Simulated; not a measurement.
Defect migration in LaBr3 (P6_3/m): Br vacancy, charge state +1. The step: a nearby Br atom hops onto the vacant site; the atom moves 2.86 Å along (0.17, 0.32, 0.40) of the unit cell; the moving atom starts with neighbours Br at 3.51, 2 Br at 3.53; La at 3.09, La at 3.18, La at 3.21 Å and ends with Br at 3.51, 2 Br at 3.53; La at 3.09, La at 3.18, La at 3.21 Å. DFT values are from the program (plane-wave PAW, 420 eV unless said) in a cell of 64 host sites, spin-restricted, static, with no finite-size correction. The charge state is imposed; whether it is stable for some Fermi level was not computed. Forms of the defect that were not tried may lie lower. For the PBE band: the saddle point's order was not checked, and it lies on a symmetry element of the cell, where a band can be held.

```
Level                                                                      Forward barrier (eV)  Cost of the band or of the saddle's single point
-------------------------------------------------------------------------  --------------------  ------------------------------------------------
CHGNet universal potential (has no charge state), its own band                             0.17                                                 -
PBE, the Γ point alone, band relaxed                                                       0.32                           roughly 18 core-minutes
PBE, a 2×2×2 k-point mesh shifted by half a step along c, same geometries                  0.33                     around 6 core-minutes (rough)
r2SCAN at 500 eV, the Γ point alone, same geometries                                 (withheld)                          roughly 2.4 core-minutes
```

Task: Complete the blanks.

Result: 
- r2SCAN at 500 eV, the Γ point alone, same geometries, Forward barrier (eV): 0.35

The program is a first-principles code.
